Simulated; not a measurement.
Adsorption energy and surface dipole of N on the 1x1 (111) surface of fcc Pt, one in a 2x2 cell, started at the site 'hollow Pt-Pt-Pt over Pt at depth 4.6 Å', worked from the runs' numbers; total energies count from the potentials' own zero.

Computed with RPBE, at the PBE geometry (plane waves to 420 eV, PAW).

Model: 17-atom slab, 6.9 Å thick at the start under the adsorbate (thin: gaps and levels are the slab's own), 6x6x1 mesh, Fermi-Dirac 0.1 eV, dipole correction, single point; on the structure that PBE left under its start's symmetry; no spin, no spin-orbit, no U, no dispersion correction. At the end it is bonded to 3 Pt. In PBE it is, or lies within 0.03 eV of, the lowest of the starts that converged; the order may differ at this level.

```
quantity                                                             value
----------------------------------------------------------  --------------
slab with the adsorbate                                     -200969.554 eV
clean slab, same cell and mesh                              -200584.476 eV
reference, ½ N2(g)                                             -385.754 eV
area of the cell                                                  27.30 Å²
change of the step from the bottom to the top vacuum level        0.099 eV
```

### Question
What is the adsorption energy against this reference?

### Answer
E(slab + adsorbate) − E(slab) − E(reference) = 0.68 eV, so in this state the adsorbate is less stable than in the reference, at a coverage of 3.66 a nm².
